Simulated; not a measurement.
```yaml
crystal:
  lattice:
    - [-4.15464, -0.00274, -5.32929]
    - [4.13429, -0.03488, -5.31197]
    - [0.02784, -7.19363, -0.02772]
  atoms:
    - { symbol: Se, position: [0.47539, 0.19660, 0.50757] }
    - { symbol: Se, position: [0.97634, 0.69461, 0.49398] }
    - { symbol: Te, position: [0.17561, 0.47675, 0.99352] }
    - { symbol: Te, position: [0.68661, 0.98014, 0.99762] }
    - { symbol: Se, position: [0.48829, 0.85335, 0.38034] }
    - { symbol: Se, position: [0.99430, 0.34748, 0.38415] }
    - { symbol: Se, position: [0.21847, 0.09986, 0.87145] }
    - { symbol: Se, position: [0.71555, 0.60930, 0.86006] }
    - { symbol: Te, position: [0.56933, 0.44212, 0.14564] }
    - { symbol: Se, position: [0.06308, 0.94155, 0.12276] }
    - { symbol: Se, position: [0.31606, 0.68018, 0.61811] }
    - { symbol: Se, position: [0.82096, 0.17805, 0.62478] }
```

Values marked by level come from PBE+D3(BJ) (plane waves to 420 eV, PAW); PBE+D3(BJ) with spin-orbit coupling (plane waves to 420 eV, PAW); HSE06 (plane waves to 420 eV, PAW). Geometries and values that name no level are of the first. Values not marked SOC have no spin–orbit coupling. Its k-point mesh 3×3×3, Fermi–Dirac width 0.01 eV. HSE06 ran on meshes of its own (2×2×2); its edges and gaps are taken over the mesh and over extra points off it, mostly where PBE has its edges.

**Question.** Give the composition and order of this alloy cell, and its volume, bond lengths and gap.

**Answer.** A 12-atom cell of (Te,Se) started in the trigonal selenium type structure, site fractions Te 0.250, Se 0.750, short-range order +0.11 in the first shell of the mixed sites (0 is random, a negative value favours unlike neighbours), space group P1 at the end.
```
Quantity                                                                                                                                                                                                                      Result
--------------------------------------------------  --------------------------------------------------------------------------------------------------------------------------------------------------------------------------------
volume per atom                                                                                                                                                                                                             26.44 Å³
Se–Se bonds                                                                                                                                                                              2.469 Å on average, from 2.443 to 2.505 (7)
Se–Te bonds                                                                                                                                                                              2.647 Å on average, from 2.637 to 2.657 (4)
Te–Te bonds                                                                                                                                                                              2.833 Å (1); a further Te–Te contact of 3.208 Å lies between chains
check of the structure type                         not passed: over a tenth of the atoms count other neighbours than the ideal type within 1.2 times their shortest bond (scaled by covalent radii), so no mixing enthalpy is given
PBE gap, band edges searched through the zone                                                                                                                                                                               0.26 eV
HSE06 gap (2×2×2 mesh)                                                                                                                                                                                                       0.80 eV
PBE+SOC gap on the 3×3×3 mesh alone (PBE without SOC on that mesh: 0.63 eV)                                                                                                                                                                           0.57 eV
```
